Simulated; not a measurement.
CsPbCl3, response to strain

Take CsPbCl₃ in the cubic perovskite structure (space group Pm-3m, No. 221; a = 5.5209 Å) as the base. Axes: x, y, z lie along the cube axes.

Strains are applied to the cell and any free atomic positions relax; under biaxial strain the out-of-plane vector relaxes too.

Method: LDA, PAW, cutoff 420 eV, without spin-orbit coupling.

Notes on the quantities. in-plane stress: mean in-plane stress (compression positive).

```tsv
change	ratio −ε⊥/ε∥	in-plane stress	electron mass
biaxial strain −3.00 %, plane normal [001], relaxed out of plane	0.27	+2.8 GPa	?
biaxial strain −2.40 %, plane normal [001], relaxed out of plane	0.26	?	0.085 mₑ out of plane, 0.69 mₑ in plane (at R)
biaxial strain −1.80 %, plane normal [001], relaxed out of plane	0.26	+1.6 GPa	0.087 mₑ out of plane, 0.71 mₑ in plane (at R)
biaxial strain −1.20 %, plane normal [001], relaxed out of plane	0.26	+1.0 GPa	0.089 mₑ out of plane, 0.72 mₑ in plane (at R)
biaxial strain −0.60 %, plane normal [001], relaxed out of plane	–	?	0.091 mₑ out of plane, 0.73 mₑ in plane (at R)
```

### Question
Some entries are withheld; estimate them.

### Answer

- biaxial strain −3.00 %, plane normal [001], relaxed out of plane, electron mass: 0.081 mₑ out of plane, 0.68 mₑ in plane (at R)
- biaxial strain −2.40 %, plane normal [001], relaxed out of plane, in-plane stress: +2.2 GPa
- biaxial strain −0.60 %, plane normal [001], relaxed out of plane, in-plane stress: +0.5 GPa

Spin-orbit coupling, missing from the scalar runs, can matter with Pb. The levels and masses belong to the bands next to the band gap. Effective masses come from finite differences of ±0.01 Å⁻¹. No phonon test of stability was made. Many cubic perovskites are stable only at high temperature; tilts and polar distortions were not tested. This is not the structure that CsPbCl3 has at room temperature and ambient pressure.
